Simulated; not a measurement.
Cell and atoms of liquid or glassy (it is in mid-quench) B$_{24}$O$_{36}$: The frame is taken from the quench, at a set temperature of 990 K (mean kinetic temperature of the ramp that ends there 1002 K), run with the CHGNet potential and a short-range wall. O atoms were pushed apart under 1.9 Å during the dynamics, to hinder bonds among them. The volume is set by the preparation, not predicted. It is a model cell: composition and starting density were chosen by hand, and all elements were melted together. The stretch lasted under a few ps.

```
B2O3
1.0
    9.00301     0.00000     0.00000
    0.00000     9.00301     0.00000
    0.00000     0.00000     9.00301
B O
24 36
Cartesian
  2.10705   8.49020   3.12157
  7.66756   3.98315   6.72656
  2.42249   8.15281   8.39814
  0.60566   7.17506   5.91313
  2.68957   6.56879   4.41821
  8.00438   2.90292   2.71323
  6.42799   6.70849   2.94675
  8.55917   5.30860   2.32029
  2.20226   1.48964   1.89329
  2.21530   1.27041   6.76474
  5.99483   5.54001   8.05243
  7.30515   7.52750   5.08471
  5.54516   2.89965   6.39876
  8.28272   8.69602   7.04117
  0.29022   0.97175   3.12724
  4.25193   0.76916   6.06725
  1.06859   3.38192   6.16279
  4.06676   3.13583   1.26927
  7.60536   8.85682   0.27696
  3.51928   4.54098   5.64638
  6.33889   1.85771   1.10799
  5.07175   5.23989   1.29849
  4.52639   7.37363   7.10047
  0.36161   7.11331   0.73776
  8.84797   4.05798   2.63445
  2.98363   1.17189   5.61421
  7.10008   2.90868   1.46166
  5.16602   4.90760   8.93388
  0.50907   7.97047   6.97386
  6.90066   2.79055   6.15348
  4.98510   2.16794   0.67670
  1.07681   2.05867   6.77755
  8.11184   7.71221   0.49450
  7.05470   4.76905   7.57591
  0.41616   6.07345   1.62658
  2.33468   3.96783   6.13451
  2.76414   2.72599   1.52046
  7.93492   0.56402   8.05731
  3.53527   5.43784   4.58036
  5.45091   6.40373   1.93489
  5.74682   6.70301   7.33386
  2.88833   7.35170   3.38590
  4.70277   3.95198   6.11124
  1.60502   6.59156   5.34053
  4.20932   4.30840   1.94145
  3.50237   7.30431   8.00521
  2.41941   0.50842   7.95606
  0.81932   8.79849   3.58838
  1.50538   7.57183   0.21788
  8.31168   1.85486   3.57175
  2.93389   0.33944   2.42603
  8.36104   6.84298   5.26084
  4.45681   8.43275   6.11918
  0.87070   1.50320   2.00661
  6.86538   0.59408   1.06839
  7.50974   6.03270   2.76902
  6.33704   7.39579   4.16969
  8.98448   4.13080   6.32361
  5.11575   1.58476   6.57404
  7.41488   8.80312   5.88819
```

These are PBE, scalar-relativistic without spin-orbit coupling (plane waves to 420 eV, PAW) values and carry that method's errors. Sampling: the zone centre alone; Fermi-Dirac width 0.1 eV; no spin polarisation.

Problem. What static pressure (without the ions' kinetic part) does the frame have on this sampling and cutoff?

Solution. -0.15 GPa

Problem. Give the forces on the atoms.

Solution. 
| atom | Fx | Fy | Fz |
|---|---|---|---|
| B1 | 2.04 | -0.24 | 0.13 |
| B2 | -0.16 | -3.50 | -2.55 |
| B3 | 0.97 | 0.81 | -1.86 |
| B4 | -3.83 | -0.78 | -1.96 |
| B5 | -0.78 | -3.35 | 2.52 |
| B6 | 1.05 | 1.15 | -3.41 |
| B7 | -2.53 | -0.51 | 0.50 |
| B8 | -0.86 | 2.11 | 0.18 |
| B9 | 3.03 | 0.90 | -0.05 |
| B10 | -1.33 | -0.55 | 0.59 |
| B11 | 0.03 | -0.85 | -2.08 |
| B12 | -0.67 | 5.39 | 1.75 |
| B13 | -0.32 | -1.84 | -1.76 |
| B14 | -1.45 | 2.20 | -2.55 |
| B15 | -0.47 | 1.21 | -0.54 |
| B16 | -1.49 | -1.89 | -0.18 |
| B17 | 2.27 | -1.39 | 3.12 |
| B18 | -0.14 | -2.80 | 0.73 |
| B19 | 0.43 | 4.95 | -3.98 |
| B20 | -1.06 | -2.00 | -0.50 |
| B21 | -2.46 | 0.33 | -1.41 |
| B22 | -1.72 | -0.02 | 0.64 |
| B23 | 0.56 | 3.36 | 0.02 |
| B24 | -0.92 | -0.09 | 0.68 |
| O25 | -1.32 | -3.04 | 1.33 |
| O26 | -0.34 | 0.34 | 0.66 |
| O27 | 2.17 | 0.56 | 4.29 |
| O28 | 0.81 | 1.70 | 1.32 |
| O29 | -0.94 | 1.06 | 0.74 |
| O30 | 1.48 | 4.49 | 1.68 |
| O31 | 0.51 | 0.52 | 1.52 |
| O32 | 0.36 | 1.11 | -1.51 |
| O33 | 2.00 | -4.77 | 1.59 |
| O34 | -0.23 | 1.80 | 1.42 |
| O35 | 2.03 | 0.33 | -1.80 |
| O36 | 0.32 | 0.52 | -1.01 |
| O37 | -0.46 | -2.64 | -0.47 |
| O38 | 0.14 | -2.15 | 0.85 |
| O39 | 0.05 | 0.82 | 1.23 |
| O40 | 0.15 | 0.36 | 0.50 |
| O41 | -1.02 | -0.11 | -0.18 |
| O42 | -1.51 | 1.25 | -0.45 |
| O43 | 0.28 | 0.95 | -0.01 |
| O44 | 3.86 | -0.20 | -1.39 |
| O45 | 2.65 | 1.60 | -0.82 |
| O46 | -0.87 | -0.16 | 0.44 |
| O47 | 0.07 | -0.90 | 0.14 |
| O48 | 0.21 | -0.42 | 0.43 |
| O49 | 0.96 | 0.54 | 0.47 |
| O50 | -0.86 | -0.44 | -0.06 |
| O51 | -1.90 | 2.48 | -1.25 |
| O52 | 3.71 | -3.78 | 0.23 |
| O53 | 0.58 | -3.35 | 1.10 |
| O54 | -0.77 | -0.03 | -0.92 |
| O55 | -2.08 | 0.51 | 2.21 |
| O56 | 2.08 | -2.15 | 0.12 |
| O57 | -1.91 | 0.00 | -2.20 |
| O58 | -1.70 | 0.85 | -0.08 |
| O59 | 0.94 | 1.97 | 1.04 |
| O60 | 0.37 | -2.18 | 0.79 |
(forces in eV/Å)
